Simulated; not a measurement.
C interstitial in diamond (start: void with 4C nearest, relaxed to a split interstitial, in which two C atoms 1.3 Å apart share one lattice site; 64-site cell, 2×2×2 shifted sampling). All values below come from PBE, PAW (plane waves to 420 eV). Total energies of the localised charge states, counted from that of charge +1, and their image corrections (point charge with alignment); the host's valence-band maximum lies at 13.244 eV on the cells' energy zero and its gap is 4.13 eV.

```json
[
 {"charge": "+1", "moment (μB)": "1.0", "E − E(first) (eV)": "0.000", "correction (eV)": "0.651"},
 {"charge": "0", "moment (μB)": "0 in all, 0.25 on one atom", "E − E(first) (eV)": "14.748", "correction (eV)": "0.000"},
 {"charge": "−1", "moment (μB)": "1.0", "E − E(first) (eV)": "31.196", "correction (eV)": "0.204"}
]
```

Task: Derive the transition levels above the valence-band maximum and say which of them are thermodynamic.

Result: A level is the Fermi energy at which two charges have equal formation energy: ε(q/q′) = [E(q′) + corr(q′) − E(q) − corr(q)] / (q − q′) − E_VBM.
ε(+1/0) = [(14.748 + 0.000) − (0.000 + 0.651)] / 1 − 13.244 = 0.85 eV
ε(0/−1) = [(31.196 + 0.204) − (14.748 + 0.000)] / 1 − 13.244 = 3.41 eV
Thermodynamic levels at least 0.1 eV inside the gap: (+1/0) at 0.85 eV; (0/−1) at 3.41 eV. They hold to tenths of an eV in this cell. Only the charges listed and +2 were compared. Charge +2 has its level within 0.1 eV of a band edge or past it. The geometries come from one start. Flagged in the runs: a doubtful potential alignment, a strain field that reaches the edge of the cell.
